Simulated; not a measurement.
**A computed series for TiGe2: point defects**

Start from a 12-atom supercell of TiGe2 (space group Fddd, No. 70) at its relaxed geometry.

```
TiGe2
1.0
    0.00000     4.33097     4.41278
    5.07314     0.00000     0.00000
    0.00000     4.33097    -4.41278
Ti Ge
4 8
Cartesian
  3.80486   2.16549   2.20639
  1.26829   2.16549  -2.20639
  2.53657   0.00000   0.00000
  0.00000   4.33097   0.00000
  1.26829   5.03272  -2.20639
  3.80486   5.03272   2.20639
  1.26829   3.62922   2.20639
  3.80486   3.62922  -2.20639
  2.53657   5.79471   0.00000
  0.00000   1.46374   0.00000
  2.53657   2.86724   0.00000
  0.00000   7.19821   0.00000
```

One neutral defect a cell, atoms relaxed at fixed cell.

All numbers come from plane-wave PAW DFT at the PBE level (unnamed code 420 eV), no spin-orbit coupling, earlier PAW set.

| variant | pressure | largest displacement of a host atom from its site in the perfect cell |
|---|---|---|
| perfect supercell | 0.0 GPa | – |
| Ti vacancy | -0.3 GPa | 0.08 Å |
| H interstitial (started 1.64 Å from the nearest host atom) | … | … |
| Ge on a Ti site (antisite) | 6.7 GPa | 0.13 Å |
| Sn on a Ge site | 4.8 GPa | 0.09 Å |
| Ca on a Ti site | 9.1 GPa | 0.12 Å |

### Question
What belongs in the blanks?

### Answer

- H interstitial (started 1.64 Å from the nearest host atom), pressure: 2.0 GPa
- H interstitial (started 1.64 Å from the nearest host atom), largest displacement of a host atom from its site in the perfect cell: 0.17 Å

The cell is small, so the values are those of an ordered compound at a high defect concentration; dilute-limit values will differ. The final runs are not spin-polarised.
